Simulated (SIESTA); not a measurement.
# Several settings converged on a (100) slab of RuO2 (cut from a parent of space group no. 136; 6 atoms in the cell)

```
RuO2
1.0
    4.50347     0.00000     0.00000
    0.00000     3.11933     0.00000
    0.00000     0.00000    17.99910
Ru O
2 4
Direct
  0.00000   0.00000   0.56255
  0.50000   0.50000   0.43745
  0.30600   0.00000   0.38891
  0.19400   0.50000   0.51401
  0.80600   0.50000   0.61109
  0.69400   0.00000   0.48599
```

Base method: GGA PBEsol, numerical atomic orbitals DZP, PseudoDojo PBEsol standard norm-conserving potentials (rewritten from UPF to PSML) run with SIESTA.

Base settings: XC.functional = GGA; XC.authors = PBEsol; potentials = PseudoDojo PBEsol standard; PAO.BasisSize = DZP; PAO.EnergyShift = 0.005 Ry; MeshCutoff = 350 Ry; kgrid.MonkhorstPack = 4 5 1; OccupationFunction = MP; OccupationMPOrder = 0; ElectronicTemperature = 0.1 eV.

**The vacuum**

The mesh stays at the base's, so the ladder's end is converged at best in this setting alone.

Only quantities that move along the ladder and can be compared are tabulated; forces are left out, as grid noise moves with the cell.

```csv
vacuum between outermost atoms (Å),free energy less the last step's (meV/atom)
3.0,-24.13
4.0,-7.60
5.0,-0.63
6.0,-0.07
7.0,0.01
8.0,0.00
10.0,0.01
12.0,0.00
14.0,0.00
17.0,0.01
20.0,0.00
25.0,0.00
30.0,0.00
```

Smallest vacuum between outermost atoms (Å) that holds the free energy within 5 meV/atom of the last step, with all finer ones: 5.0; the step before is off by 7.6 meV/atom.

**The k-point mesh**

Only quantities that move along the ladder and can be compared are tabulated.

| kgrid.MonkhorstPack | free energy less the last step's (meV/atom) | largest difference of a force vector from the last step's (eV/Å) |
|---|---|---|
| 2 2 1 | -117.06 | 2.089 |
| 2 3 1 | 23.78 | 0.474 |
| 3 4 1 | 1.55 | 0.330 |
| 4 5 1 | -6.93 | 0.182 |
| 4 6 1 | 0.78 | 0.045 |
| 5 7 1 | 2.75 | 0.053 |
| 6 8 1 | 0.24 | 0.050 |
| 6 9 1 | -0.24 | 0.042 |
| 7 11 1 | -0.14 | 0.021 |
| 9 12 1 | -0.10 | 0.015 |
| 10 14 1 | 0.01 | 0.004 |
| 12 17 1 | 0.00 | 0.002 |
| 14 20 1 | 0.01 | 0.001 |
| 16 23 1 | 0.00 | 0.000 |
| 19 27 1 | 0.00 | 0.000 |

Coarsest kgrid.MonkhorstPack that holds the free energy within 2 meV/atom of the last step, with all finer ones: 6 8 1; the step before is off by 2.7 meV/atom.

Coarsest kgrid.MonkhorstPack that holds the forces within 0.005 eV/Å of the last step, with all finer ones: 10 14 1; the step before is off by 0.015 eV/Å.

**The cutoff of the real-space grid**

The mesh stays at the base's, so the ladder's end is converged at best in this setting alone.

Only quantities that move along the ladder and can be compared are tabulated.

```tsv
MeshCutoff	largest difference of a force vector from the last step's (eV/Å)
175 Ry (177 Ry used)	0.009
210 Ry (218 Ry used)	0.019
245 Ry (256 Ry used)	0.007
298 Ry (314 Ry used)	0.004
350 Ry (368 Ry used)	0.004
420 Ry (454 Ry used)	0.003
525 Ry (533 Ry used)	0.008
700 Ry (706 Ry used)	0.000
```

Coarsest MeshCutoff that holds the forces within 0.01 eV/Å: not settled: the last two steps still differ by 0.008 eV/Å, over half the tolerance, so the ladder does not show it.

On the base run: the starting cell has typed, rounded lattice constants, without a prior relaxation at this level. The slab is cut from that crystal, and its faces are unrelaxed. Its lattice was rescaled by up to half a per cent. Spin polarisation is off. Values carry the incompleteness of an atom-centred basis. In the base run, forces exceed 1 eV/Å. Without a gap this mesh is coarse (it stands for a supercell whose shortest in-plane vector is 16 Å).
